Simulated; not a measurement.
Convergence test for AlFe (Pm-3m, 2 atoms in the cell)

```
AlFe
1.0
    2.81307     0.00000     0.00000
    0.00000     2.81307     0.00000
    0.00000     0.00000     2.81307
Al Fe
1 1
Direct
  0.00000   0.00000   0.00000
  0.50000   0.50000   0.50000
```
Moments meant for the start (each program seeds them in its own way; μB, in the order of the atoms Al Fe): 0.0 4.0.

Computed with PBE, PAW files (plane waves).

The starting cell comes from a database of computed structures (which also holds hypothetical and non-ambient phases and stackings), without a prior relaxation at this level. Its lattice was rescaled by a random factor within 2.5 % of one. The moments shrank to a small part of their start, a low-spin state that need not be the lowest. In the base run, with a pressure of about 13 GPa the cell is away from its equilibrium volume at this level. The program's pressure includes its estimate of the finite-basis (Pulay) stress.

Held fixed: hamiltonian.xc = pbe; hamiltonian.pseudopotentials = {kind: paw} (the program's default PAW files); magnetization.spin_polarized = true; scf.occupations.method = cold; scf.occupations.width = 0.2 eV.

The magnetic state is not the same in all runs (site moments differ, or a search went on to a lower state), so steps between rows are not convergence errors alone. In run 3 the k-points were reduced with fewer symmetry operations than the cubic cell has, so its count is higher than cubic symmetry would give.

One setting was refined from run 1 to run 15; energies are per atom, relative to the last run.

| run | ΔF (meV/atom) | pressure (GPa) | size of the net moment (μB/atom) | k-points | iterations |
|---|---|---|---|---|---|
| 1 | 640.1 | -8.41 | 0.50 | 1 | 12 |
| 2 | 31.4 | 20.88 | 0.60 | 4 | 19 |
| 3 | 42.9 | 15.91 | 0.51 | 6 | 29 |
| 4 | -53.0 | 10.51 | 0.00 | 10 | 17 |
| 5 | 13.7 | 14.16 | 0.45 | 10 | 14 |
| 6 | -1.71 | 12.76 | 0.30 | 20 | 15 |
| 7 | 3.1 | 13.35 | 0.39 | 35 | 14 |
| 8 | -1.43 | 12.68 | 0.30 | 35 | 15 |
| 9 | 1.09 | 13.09 | 0.36 | 56 | 14 |
| 10 | -0.35 | 12.85 | 0.33 | 84 | 15 |
| 11 | -0.89 | 13.03 | 0.36 | 84 | 15 |
| 12 | -0.13 | 12.92 | 0.34 | 120 | 15 |
| 13 | -0.10 | 12.98 | 0.35 | 220 | 15 |
| 14 | 0.14 | 12.98 | 0.34 | 364 | 15 |
| 15 | 0.00 | 12.98 | 0.34 | 680 | 15 |

Task: Read off the table which keyword was swept, and work out values for it that fit the rows.

Result: This is not unique; one that fits is kpoints.mp_grid.grid, over 1 1 1, 2 2 2, 3 3 3, 4 4 4, 5 5 5, 7 7 7, 8 8 8, 9 9 9, 11 11 11, 12 12 12, 13 13 13, 15 15 15, 18 18 18, 23 23 23, 28 28 28.

Keys are those of the program.
